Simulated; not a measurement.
## MoSe2: strain tensor (xx, yy, zz, yz, xz, xy) = (−1.77, +1.78, +0.88, +1.19, −1.06, −0.68) %

Take MoSe₂ in the 2H-MoS2 type structure (space group P6_3/mmc, No. 194; a = 3.305 Å, c = 13.096 Å; layered, stacked along the Cartesian z axis) as the base. Axes: x lies along a and z along c of the hexagonal cell.

Modification: the symmetric strain tensor [-0.0177 -0.0067 -0.0106; -0.0067 0.0178 0.0119; -0.0106 0.0119 0.0088]; the atoms relax in the strained cell.

The values are results of r2SCAN+rVV10 (PAW, scalar-relativistic without spin-orbit coupling), not measurements. Settings: 11×11×3 k-points, 0.05 eV Fermi–Dirac smearing.

| quantity | base | changed | shift |
|---|---|---|---|
| volume per atom | 20.65 Å³ | 20.82 Å³ | +0.17 Å³ |
| space group | P6_3/mmc (No. 194) | P-1 (No. 2) | – |
| shortest interatomic distance | 4.776 bohr | 4.752 bohr | -0.024 bohr |
| energy relative to the base (free energy F) | 0 meV/atom | +7.7 meV/atom | +7.7 meV/atom |
| pressure (mean of the normal stresses, compression positive) | 0.0 kbar | -0.3 kbar | -0.3 kbar |
| band gap | 0.98 eV | 1.02 eV | +0.032 eV |
| gap character | – | indirect, Γ → k = (0.364, -0.182, 0) in the run's primitive reciprocal basis | – |
| smallest direct gap | 1.49 eV | 1.59 eV | +0.10 eV |
| electron mass | – | 0.49 mₑ along x, 0.84 mₑ along y, 0.59 mₑ along z (off the special points) | – |
| hole mass | 1.2 mₑ along c, 0.83 mₑ across (at Γ) | 0.74 mₑ along y, 1.1 mₑ across (at Γ) | – |
| valence-band top at Γ (three highest levels, from the VBM) | 0.00, -0.98, -1.03 eV | 0.00, -1.00, -1.01 eV | – |
| largest internal atomic displacement | – | 0.071 Å | – |
| stress (xx, yy, zz, yz, xz, xy; compression positive) | – | (2.62, -2.41, -0.29, -0.36, 0.24, 0.88) GPa | – |

Cost of the whole job for the changed cell (relaxation, final SCF and bands): very roughly 8 core-minutes.

Effective masses come from finite differences of ±0.01 Å⁻¹. No phonon test of stability was made. Labels are those of the standard path for the cell's own space group.
